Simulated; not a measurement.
```xyz
18
Lattice="3.4422 0.0000 0.0000 -1.7211 2.9810 0.0000 0.0000 0.0000 25.4461" Properties=species:S:1:pos:R:3 pbc="T T T"
Be     0.0000     0.0000     0.0144
S      0.0000     0.0000     2.1345
Be     0.0000     3.9747     2.8420
S      0.0000     3.9747     4.9522
Be     0.0000     1.9874     5.6579
S      0.0000     1.9874     7.7691
Be     0.0000     0.0000     8.4745
S      0.0000     0.0000    10.5858
Be     0.0000     3.9747    11.2959
S      0.0000     3.9747    13.4172
Be     0.0000     0.0000    14.1296
S      0.0000     0.0000    16.2498
Be     0.0000     3.9747    16.9623
S      0.0000     3.9747    19.0825
Be     0.0000     0.0000    19.7950
S      0.0000     0.0000    21.9153
Be     0.0000     3.9747    22.6278
S      0.0000     3.9747    24.7480
```

Computed with PBE (plane waves to 420 eV, PAW). No spin–orbit coupling; PBE gaps are too small against experiment. Its k-point mesh 9×9×2, Fermi–Dirac width 0.01 eV.

### Question
Which polytype is this, and how does it compare with the cubic form?

### Answer
BeS 9H (hccchhhhh), stacking ACBACACAC, hexagonality 67 %, space group P3m1 (a stacking that need not occur in nature); +4.1 meV/atom against 3C, layer spacing over a = 0.8214 (ideal 0.8165).
